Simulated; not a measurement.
Starting structure for Cl on the 1x1 (100) surface of rock-salt TiC (cut with top plane C + Ti), one in a 2x1 cell, started at the site 'top Ti'.

```xyz
17
Lattice="6.1278 0.0000 0.0000 0.0000 3.0639 0.0000 0.0000 0.0000 25.5000" Properties=species:S:1:pos:R:3 pbc="T T T"
C      0.0000     0.0000     9.4610
C      3.0639     0.0000     9.4610
Ti     1.5320     1.5320     9.5815
Ti     4.5959     1.5320     9.5815
C      1.5320     1.5320    11.6665
C      4.5959     1.5320    11.6665
Ti     0.0000     0.0000    11.6842
Ti     3.0639     0.0000    11.6842
C      0.0000     0.0000    13.8335
C      3.0639     0.0000    13.8335
Ti     1.5320     1.5320    13.8158
Ti     4.5959     1.5320    13.8158
C      1.5320     1.5320    16.0390
C      4.5959     1.5320    16.0390
Ti     0.0000     0.0000    15.9185
Ti     3.0639     0.0000    15.9185
Cl     3.0639     0.0000    18.5990
```

Calculation: PBE (plane waves to 420 eV, PAW).

Set-up: 17 atoms, 6.6 Å thick at the start under the adsorbate (thin: gaps and levels are the slab's own); mesh 5x10x1; 0.1 eV smearing; dipole correction on; 8 atoms held, the rest relaxed; start symmetry kept, larger cells not searched; no spin, no spin-orbit, no U, no dispersion correction. Held atoms (counted from 1): 1, 2, 3, 4, 5, 6, 7, 8.

Problem. Which atoms move most when this structure relaxes, how far, and what energy is gained?

Solution. the energy falls by 0.37 eV. At the end it is bonded to Ti. In PBE it is, or lies within 0.03 eV of, the lowest of the starts that converged. Moves over a fifth of the largest (Å, atoms counted from 1):

| atom | Δx | Δy | Δz |
|---|---|---|---|
| Ti16 | 0.00 | 0.00 | 0.23 |
| Cl17 | 0.00 | 0.00 | -0.15 |
| C13 | -0.03 | 0.00 | -0.05 |
| C14 | 0.03 | 0.00 | -0.05 |

Path of the relaxation:

```csv
step,E − E_final (eV),largest force component (eV/Å)
1,0.374,2.217
2,0.152,1.112
3,0.035,0.644
4,0.005,0.207
5,0.000,0.027
6,0.000,0.027
```
